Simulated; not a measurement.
## TaS2: 4 layers

The parent structure is TaS2 (space group R3m, No. 160; a = 3.3007 Å, c = 17.8774 Å (hexagonal axes); a cell from a computed database, its experimental status unchecked; layered, stacked along the Cartesian z axis).

Modification: a free-standing slab of 4 layers (12 atoms, 3 a layer) is cut normal to the stacking axis, with 15 Å of vacuum and the in-plane cell relaxed.

All numbers come from PBE-D3(BJ), spin-orbit coupling left out, earlier PAW set. k-mesh 16×16×1 (Γ-centred); smearing 0.05 eV (Fermi–Dirac), for the changed cell.

The layer's space group (with vacuum) is P3m1 (No. 156) and the band gap is still zero. The excess energy per area of both faces (slab less bulk energy over the cell's area: twice a surface energy) comes out as 0.6 J/m² (uncertain by up to 0.2 J/m²).

The excess energy carries the mismatch between the slab's and the bulk's meshes. Stability against distortions was not tested. The final runs are not spin-polarised. An odd electron count without spin: TaS2. TaS2 has a high density of states at the Fermi level and may be magnetic at this level.
